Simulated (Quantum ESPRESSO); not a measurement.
Input and output of a self-consistent single point for B₄C (R-3m, 15 atoms in the cell) (Quantum ESPRESSO)

Level of theory: LDA (PZ), GBRV 1.5 ultrasoft (LDA) pseudopotentials (plane waves; Quantum ESPRESSO).

Input:

```fortran
&CONTROL
 calculation = 'scf'
 prefix = 'run'
 outdir = './tmp/'
 pseudo_dir = './'
 tprnfor = .true.
 tstress = .true.
/
&SYSTEM
 ibrav = 0
 nat = 15
 ntyp = 2
 ecutwfc = 40
 ecutrho = 200
 occupations = 'fixed'
 nbnd = 32
/
&ELECTRONS
 conv_thr = 1.0d-8
 mixing_beta = 0.7
/
ATOMIC_SPECIES
B     10.8100  b_lda_v1.4.uspp.F.UPF
C     12.0110  c_lda_v1.2.uspp.F.UPF
ATOMIC_POSITIONS {angstrom}
B    -1.4022370068   -0.8095819133    7.7356073655
B     1.4022370068    0.8095819133    4.3418436345
B     1.4022370068   -0.8095819133    7.7356073655
B    -1.4022370068    0.8095819133    4.3418436345
B     0.0000000000    1.6191638267    7.7356073655
B     0.0000000000   -1.6191638267    4.3418436345
B    -0.9125018873   -0.5268332103   10.7015877821
B     0.9125018873    0.5268332103    1.3758632179
B     0.9125018873   -0.5268332103   10.7015877821
B    -0.9125018873    0.5268332103    1.3758632179
B     0.0000000000    1.0536664205   10.7015877821
B     0.0000000000   -1.0536664205    1.3758632179
C     0.0000000000    0.0000000000    7.3655542669
C     0.0000000000    0.0000000000    4.7118967331
C     0.0000000000    0.0000000000    6.0387255000
K_POINTS {automatic}
5 5 5  0 0 0
CELL_PARAMETERS {angstrom}
   2.8167550657     1.6262542954     4.0258170000
  -2.8167550657     1.6262542954     4.0258170000
   0.0000000000    -3.2525085908     4.0258170000
```

Output (repeated stretches shortened):

```
     Message from routine setup:
     using ibrav=0 with symmetry is DISCOURAGED, use correct ibrav instead
     G-vector sticks info
     --------------------
     sticks:   dense  smooth     PW     G-vecs:    dense   smooth      PW
     Sum        1379    1105    327                35675    25429    4127

     bravais-lattice index     =            0
     lattice parameter (alat)  =       9.7803  a.u.
     unit-cell volume          =     746.6884 (a.u.)^3
     number of atoms/cell      =           15
     number of atomic types    =            2
     number of electrons       =        48.00
     number of Kohn-Sham states=           32
     kinetic-energy cutoff     =      40.0000  Ry
     charge density cutoff     =     200.0000  Ry
     scf convergence threshold =      1.0E-08
     mixing beta               =       0.7000
     number of iterations used =            8  plain     mixing
     Exchange-correlation= SLA  PZ   NOGX NOGC
                           (   1   1   0   0   0   0   0)

     crystal axes: (cart. coord. in units of alat)
               a(1) = (   0.544246   0.314220   0.777857 )
               a(2) = (  -0.544246   0.314220   0.777857 )
               a(3) = (   0.000000  -0.628441   0.777857 )

     reciprocal axes: (cart. coord. in units 2 pi/alat)
               b(1) = (  0.918703  0.530413  0.428528 )
               b(2) = ( -0.918703  0.530413  0.428528 )
               b(3) = (  0.000000 -1.060826  0.428528 )

     ./b_lda_v1.4.uspp.F.UPF
     Pseudo is Ultrasoft + core correction, Zval =  3.0
     Using radial grid of  781 points,  4 beta functions with:
     Q(r) pseudized with  8 coefficients,  rinner =    1.100   1.100   1.100

     ./c_lda_v1.2.uspp.F.UPF
     Pseudo is Ultrasoft + core correction, Zval =  4.0
     Using radial grid of  721 points,  4 beta functions with:
     Q(r) pseudized with  8 coefficients,  rinner =    1.100   1.100   1.100

     atomic species   valence    mass     pseudopotential
     B                 3.00    10.81000     B ( 1.00)
     C                 4.00    12.01100     C ( 1.00)

     12 Sym. Ops., with inversion, found

   Cartesian axes

     site n.     atom                  positions (alat units)
         1        B      tau(   1) = (  -0.2709364  -0.1564252   1.4946530  )
         2        B      tau(   2) = (   0.2709364   0.1564252   0.8389192  )
         3        B      tau(   3) = (   0.2709364  -0.1564252   1.4946530  )
         4        B      tau(   4) = (  -0.2709364   0.1564252   0.8389192  )
         5        B      tau(   5) = (   0.0000000   0.3128504   1.4946530  )
         6        B      tau(   6) = (   0.0000000  -0.3128504   0.8389192  )
         7        B      tau(   7) = (  -0.1763111  -0.1017933   2.0677316  )
         8        B      tau(   8) = (   0.1763111   0.1017933   0.2658405  )
         9        B      tau(   9) = (   0.1763111  -0.1017933   2.0677316  )
        10        B      tau(  10) = (  -0.1763111   0.1017933   0.2658405  )
        11        B      tau(  11) = (   0.0000000   0.2035866   2.0677316  )
        12        B      tau(  12) = (   0.0000000  -0.2035866   0.2658405  )
        13        C      tau(  13) = (   0.0000000   0.0000000   1.4231523  )
        14        C      tau(  14) = (   0.0000000   0.0000000   0.9104198  )
        15        C      tau(  15) = (   0.0000000   0.0000000   1.1667861  )

     number of k points=    19
                       cart. coord. in units 2pi/alat
        k(    1) = (   0.0000000   0.0000000   0.0000000), wk =   0.0160000
        k(    2) = (   0.0000000  -0.2121653   0.0857055), wk =   0.0960000
        k(    3) = (   0.0000000  -0.4243306   0.1714110), wk =   0.0960000
   [... 16 lines left out ...]

     Dense  grid:    35675 G-vectors     FFT dimensions: (  45,  45,  45)

     Smooth grid:    25429 G-vectors     FFT dimensions: (  40,  40,  40)

     Initial potential from superposition of free atoms

     starting charge      47.9970, renormalised to      48.0000

     Self-consistent Calculation

     iteration #  1     ecut=    40.00 Ry     beta= 0.70
     Davidson diagonalization with overlap
     ethr =  1.00E-02,  avg # of iterations =  2.0

     total energy              =    -110.84719603 Ry
     estimated scf accuracy    <       1.40091152 Ry

     iteration #  2     ecut=    40.00 Ry     beta= 0.70
     Davidson diagonalization with overlap
     ethr =  2.92E-03,  avg # of iterations =  2.0

     total energy              =    -110.89932427 Ry
     estimated scf accuracy    <       0.97956487 Ry

     iteration #  3     ecut=    40.00 Ry     beta= 0.70
     Davidson diagonalization with overlap
     ethr =  2.04E-03,  avg # of iterations =  2.0

     total energy              =    -111.18085115 Ry
     estimated scf accuracy    <       0.20199208 Ry

   [... 5 blocks of this kind left out ...]

     iteration #  9     ecut=    40.00 Ry     beta= 0.70
     Davidson diagonalization with overlap
     ethr =  4.63E-10,  avg # of iterations =  2.0

     total energy              =    -111.21180614 Ry
     estimated scf accuracy    <       0.00000002 Ry

     iteration # 10     ecut=    40.00 Ry     beta= 0.70
     Davidson diagonalization with overlap
     ethr =  4.98E-11,  avg # of iterations =  2.0

     End of self-consistent calculation

          k = 0.0000 0.0000 0.0000 (  3189 PWs)   bands (ev):

    -9.0641  -6.0279  -5.8325  -2.2974  -2.2974  -1.3224  -0.3854   0.1210
     0.1210   1.1928   1.1928   1.2686   1.2686   1.7087   1.9187   4.8952
     5.2530   5.2530   6.0309   6.0434   6.7723   6.7723   7.7294   7.7294
    10.2146  10.2146  12.7639  13.5500  13.5500  14.9174  14.9174  15.7903

          k = 0.0000-0.2122 0.0857 (  3180 PWs)   bands (ev):

    -8.9784  -6.2488  -5.7788  -2.5359  -2.3202  -1.5788  -0.3476   0.1223
     0.3097   0.5791   0.9970   1.8583   2.3018   2.3593   2.5085   4.5366
     4.8936   5.0541   5.5475   6.2188   6.3537   6.6910   7.1786   7.7652
     9.8590  10.2603  13.2365  13.2749  14.0790  14.6697  14.7314  15.2102

   [... 17 blocks of this kind left out ...]

     highest occupied, lowest unoccupied level (ev):     7.7804    9.3652

!    total energy              =    -111.21180614 Ry
     estimated scf accuracy    <          3.4E-09 Ry

     The total energy is the sum of the following terms:
     one-electron contribution =      25.82871033 Ry
     hartree contribution      =      14.51848337 Ry
     xc contribution           =     -46.67027224 Ry
     ewald contribution        =    -104.88872759 Ry

     convergence has been achieved in  10 iterations

     Forces acting on atoms (cartesian axes, Ry/au):

     atom    1 type  1   force =    -0.00035727   -0.00020627   -0.00061042
     atom    2 type  1   force =     0.00035727    0.00020627    0.00061042
     atom    3 type  1   force =     0.00035727   -0.00020627   -0.00061042
     atom    4 type  1   force =    -0.00035727    0.00020627    0.00061042
     atom    5 type  1   force =    -0.00000000    0.00041254   -0.00061042
     atom    6 type  1   force =     0.00000000   -0.00041254    0.00061042
     atom    7 type  1   force =     0.00381466    0.00220239    0.00570733
     atom    8 type  1   force =    -0.00381466   -0.00220239   -0.00570733
     atom    9 type  1   force =    -0.00381466    0.00220239    0.00570733
     atom   10 type  1   force =     0.00381466   -0.00220239   -0.00570733
     atom   11 type  1   force =    -0.00000000   -0.00440478    0.00570733
     atom   12 type  1   force =     0.00000000    0.00440478   -0.00570733
     atom   13 type  2   force =    -0.00000000    0.00000000   -0.00162376
     atom   14 type  2   force =     0.00000000   -0.00000000    0.00162376
     atom   15 type  2   force =     0.00000000   -0.00000000    0.00000000

     Total force =     0.017899     Total SCF correction =     0.000068

          total   stress  (Ry/bohr**3)                   (kbar)     P=      -64.59
  -0.00044865   0.00000000  -0.00000000          -66.00        0.00       -0.00
   0.00000000  -0.00044865  -0.00000000            0.00      -66.00       -0.00
   0.00000000  -0.00000000  -0.00041984            0.00       -0.00      -61.76

   JOB DONE.
```

The run converged in 10 iterations.

The cell is an idealised model of boron carbide, with B₁₂ icosahedra and C–C–C chains; the arrangement of lowest energy at this composition has B₁₁C icosahedra and C–B–C chains instead. The starting cell comes from a database of computed structures, without a prior relaxation at this level. With a pressure of about -6 GPa the cell is away from its equilibrium volume at this level. Another mesh or the band path of this cell gives a smaller gap, so this value is not converged in the mesh.

Cost on one core of a shared machine: roughly 30 s.
